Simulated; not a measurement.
For YSi (model structure, started from the CsCl type, Pm-3m, No. 221, 2 atoms in the cell), PBEsol (PAW) gives:

| Quantity | Result |
|---|---|
| equilibrium lattice constant a | 3.495 Å |
| bulk modulus | 79.5 GPa |

Task: What does r²SCAN (plane waves, PAW) give for the same quantities?

Result: 
- lattice constant a: 3.544 Å (rises by 1.4 %)
- bulk modulus: 76.0 GPa (drops by 4.4 %)

Changes are worked out from the printed values.

Unless a cell is named, each level is at its own relaxed cell (PBEsol 21.34, r²SCAN 22.26 Å³/atom).

The crystal itself was run without spin with PBEsol, r²SCAN; a magnetic state was not tried in these runs.

Caveats: the bulk modulus is −V dP/dV from two relaxed cells at ±2 % in volume (PBEsol, r²SCAN). The program's density-functional and Hartree–Fock values are scalar-relativistic unless marked +SOC, with PAW data made under PBE.

A model structure was made by putting elements into a prototype or built by hand; it is no filed structure, need not be a known phase, and can be a saddle point held by its symmetry.
